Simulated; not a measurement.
Consider this model of amorphous Si36Ge36.

```
GeSi
1.0
   11.64669     0.00000     0.00000
    0.00000    11.64669     0.00000
    0.00000     0.00000    11.64669
Si Ge
36 36
Cartesian
  4.12231   9.75720  10.25105
 11.04256  10.76496   3.64941
  5.00855   1.14968   1.37494
  9.44790   6.28487   8.34710
  3.37627  10.30870   6.44108
  7.81746   7.08694   6.81913
  3.96843   1.96308   5.50673
  8.26442   6.25048  10.36291
  2.56742   2.45997   7.53693
  7.58315   1.67027   4.28349
  8.36794   8.57939  10.85542
  8.83594  10.39262   2.83822
  5.01979   0.25317   7.12530
  2.52652   0.12833   4.80063
 11.35535   5.87667   1.84298
  9.32991   8.64145   1.35180
  6.08317  10.36024   8.79521
  5.50129   4.54451   3.44884
  4.53054   8.34725   5.83359
  7.19610   9.69677   4.34876
 11.06574   1.63481   9.54612
  9.62677  10.00920   9.52322
  8.85362   6.51704   4.24770
  5.96396   8.22832   7.73101
  3.44497  10.98764   0.62084
  2.61140   6.65816   8.25065
 11.64009   8.14074   1.35656
  9.51977   5.23211   0.50999
 11.03839   5.63156   4.20695
  5.39878   2.17341   3.54404
  8.35631   3.23073   0.64241
 10.84060   8.14170   8.89617
  9.06078   1.96703   8.30955
  8.00930   6.80344   2.07640
  5.13201   8.91983   3.60486
  5.93521   5.61789  10.64969
  3.20188  10.33568   2.95076
  0.86971   0.73628   7.81430
  7.16364   5.06388   5.40607
  1.41070   2.20759   1.89514
  9.15144   8.66159   5.45330
  8.69115   3.06724   5.92940
  5.58074   3.68334   9.17375
  1.08609   7.24456   5.10903
  7.01123   0.50023   0.15790
  4.14987   1.59697   9.18421
  4.98981   4.16915   6.60408
  6.58676   4.81697   1.27566
  3.22770   5.51377   3.37077
  3.06905   1.65462   0.01250
  7.06600  11.53292   5.82675
  8.25111  11.33167   8.02003
  6.36082   9.70913  11.50465
  2.15606  10.30239   8.56687
 10.83218   4.29153   7.90971
  1.02953   8.31102   7.45416
  8.65569   1.21732   2.07622
  2.82221   4.07661  10.71690
  7.55976   2.42461  10.16373
  1.72338   4.65684   1.37326
  3.35495   6.23339   5.94406
  0.70303   8.99680  10.77514
  2.08471   3.16895   4.15140
  4.51828   7.37463   9.58967
 11.22337   3.45292   5.46957
  0.17874   0.72088   5.36817
 11.10940   0.62699   1.69568
  5.66015   7.66668   1.54576
 11.51610   3.88239  10.53649
  1.08074   9.02295   3.32867
 11.15051  11.29688  10.97896
  1.62685   4.50136   8.47293
```

Computed with PBE, scalar-relativistic without spin-orbit coupling (plane waves to 420 eV, PAW). Neutral PBE cell, which sets pressure and energy (the geometry was relaxed on one k-point): sampling: a 2×2×2 Γ-centred mesh; Fermi-Dirac width 0.05 eV; no spin polarisation.

A CHGNet melt-quench gave the starting glass, which DFT then relaxed. The hot cell started wider than the set density and was brought back towards it in steps. It is the lowest in DFT energy of 4 quenches. It is a model cell: composition and starting density were chosen by hand, and all elements were melted together. No dispersion term was used. Cooling ran many orders faster than in experiment, which tends to leave more defects and strain. A cell of this size samples the disorder only roughly. The volume was free in the relaxation, at fixed shape.

### Question
Give the pressure, the energy against reference phases and the spacing of the highest filled and lowest empty levels.

### Answer

* **Pressure on a 2×2×2 Γ-centred mesh**: -0.02 GPa
* **Largest force and stress component on that mesh (the relaxation ran on one k-point at (1/4, 1/4, 1/4))**: 0.24 eV/Å and 1.5 GPa
* **Energy relative to germanium + silicon (lowest mix at this level among the phases computed, not always the ambient ones)**: 0.322 eV/atom
* **Gap on a 2×2×2 Γ-centred mesh (PBE)**: none; the highest filled and lowest empty bands, by band count, overlap by 0.13 eV across the mesh

### Question
At PBE and the zone centre, how localised are the states just below and above the Fermi level (participation number: the atoms over which a state spreads)?

### Answer
The highest filled state is spread over 43.7 atoms' worth, largest on Ge43, with weights by element (charge in smoothed Voronoi cells) Ge 0.65, Si 0.35. The lowest empty state is spread over 46.2 atoms' worth, largest on Ge62, with weights by element (charge in smoothed Voronoi cells) Ge 0.51, Si 0.49.

The levels at the Fermi energy are partly filled. A closed spacing in one fast-quenched cell at PBE doesn't show the material to be a metal.

Cut-offs for bonds: Si-Si 2.72 Å, Si-Ge 2.78 Å, Ge-Ge 2.85 Å.

A PBE run started with 1 μB on atoms that lack a bond or may hold spare charge lost its moments; other starts weren't tried.
